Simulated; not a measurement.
A 107-atom cell of O vacancy (broken-bond start) in anatase TiO2, charge +2, off equilibrium (a step of a relaxation). Method: PBE, PAW (plane waves to 420 eV). 2×2×2 shifted k-points, no spin polarisation. The relaxation began from the geometry relaxed at the charge before, with small random moves. Other starts of this defect can end lower.

```
107
Lattice="11.396 0.000 0.000 0.000 11.396 0.000 0.000 0.000 9.701" Properties=species:S:1:pos:R:3 pbc="T T T"
Ti     0.017    -0.152    -0.203
Ti     0.014     2.125     2.531
Ti     1.953     0.013     7.236
Ti     1.933     1.887     4.848
O      0.004    -0.002     7.600
O     -0.014     1.219     0.986
O      0.003     1.904     4.475
O      1.925     0.019     5.239
O      1.908    -0.081     9.216
O      1.883     1.900     2.869
O      1.903     1.908     6.867
Ti    -0.005     4.086    -0.129
Ti    -0.005     5.656     2.544
Ti     1.921     3.796     7.250
Ti     1.951     5.707     4.862
O      0.007     3.832     1.842
O     -0.005     3.862     7.651
O      0.000     5.818     0.312
O     -0.003     5.669     4.420
O      1.920     3.811     5.276
O      1.858     3.732     9.281
O      1.898     5.661     2.845
O      1.895     5.721     6.858
Ti    -0.004     7.694    -0.111
Ti    -0.020     9.208     2.552
Ti     1.940     7.613     7.247
Ti     1.926     9.519     4.832
O     -0.026     7.510     2.058
O     -0.006     7.677     7.691
O     -0.006     9.556     0.610
O     -0.006     9.441     4.449
O      1.905     7.595     5.246
O      1.894     7.691     9.262
O      1.856     9.586     2.829
O      1.930     9.509     6.819
Ti     3.816     0.006    -0.008
Ti     3.810     1.909     2.414
Ti     5.693     0.010     7.231
Ti     5.701     1.923     4.844
O      3.792     0.010     1.969
O      3.814     0.027     7.662
O      3.777     1.903     0.404
O      3.805     1.909     4.416
O      5.698     0.004     5.251
O      5.695     0.012     9.260
O      5.697     1.911     2.824
O      5.694     1.921     6.833
Ti     3.798     3.791    -0.002
Ti     3.800     5.706     2.397
Ti     5.696     3.817     7.265
Ti     5.693     5.709     4.841
O      3.798     3.800     1.990
O      3.792     3.826     7.696
O      3.756     5.706     0.408
O      3.803     5.714     4.418
O      5.694     3.816     5.263
O      5.695     3.803     9.280
O      5.693     5.718     2.820
O      5.696     5.709     6.836
Ti     3.807     7.605    -0.002
Ti     3.802     9.515     2.398
Ti     5.697     7.608     7.261
Ti     5.702     9.496     4.832
O      3.757     7.614     1.995
O      3.801     7.599     7.687
O      3.826     9.503     0.412
O      3.798     9.491     4.396
O      5.700     7.608     5.258
O      5.696     7.589     9.275
O      5.699     9.505     2.821
O      5.695     9.500     6.834
Ti     7.577     0.007    -0.023
Ti     7.591     1.901     2.413
Ti     9.438     0.018     7.248
Ti     9.479     1.886     4.863
O      7.586     0.022     1.997
O      7.576     0.024     7.665
O      7.610     1.901     0.403
O      7.586     1.915     4.420
O      9.473     0.016     5.233
O      9.485    -0.047     9.203
O      9.509     1.903     2.865
O      9.488     1.908     6.853
Ti     7.595     3.788    -0.002
Ti     7.591     5.703     2.397
Ti     9.466     3.800     7.251
Ti     9.439     5.701     4.862
O      7.589     3.799     1.987
O      7.599     3.824     7.696
O      7.636     5.708     0.407
O      7.589     5.712     4.413
O      9.473     3.810     5.274
O      9.531     3.736     9.280
O      9.496     5.651     2.843
O      9.492     5.721     6.856
Ti     7.588     7.610     0.004
Ti     7.592     9.517     2.406
Ti     9.454     7.610     7.254
Ti     9.475     9.498     4.868
O      7.642     7.609     1.996
O      7.592     7.600     7.689
O      7.568     9.513     0.415
O      7.601     9.481     4.397
O      9.487     7.600     5.250
O      9.498     7.691     9.269
O      9.535     9.620     2.820
O      9.464     9.508     6.819
```

Problem. Which atoms (counted from 1) feel the largest forces, and how much energy is released by the end of this relaxation?

Solution. 
```tsv
atom	Fx	Fy	Fz	size (eV/Å)
Ti2	-0.40	0.25	0.19	0.51
O6	0.08	-0.31	-0.39	0.50
Ti75	-0.10	0.10	-0.35	0.38
Ti99	-0.19	0.24	-0.22	0.38
Ti4	-0.09	0.31	0.13	0.35
```
Relaxation lowers the energy by 0.051 eV.
